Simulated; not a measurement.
Consider Cs in the bcc (W type) structure (space group Im-3m, No. 229; a = 6.161 Å; relaxed with 0.1 eV smearing).

The values are results of an electronic-structure code, PBE, PAW, cutoff 420 eV, no spin-orbit coupling, not measurements.

Base values:

The pressure is 0.0 GPa.

Now apply this change: the cell is scaled by 0.9800 in all directions, atoms relaxed at fixed cell.

Q: Estimate the effect on the pressure.

A: The pressure rises from 0.00 GPa to 0.13 GPa, a small rise because Cs is very soft.

Q: What happens to the energy relative to the base?

A: The energy rises by 2.6 meV/atom.

The cells carry an imposed strain or load. Stability against distortions was not tested. The final runs are not spin-polarised.
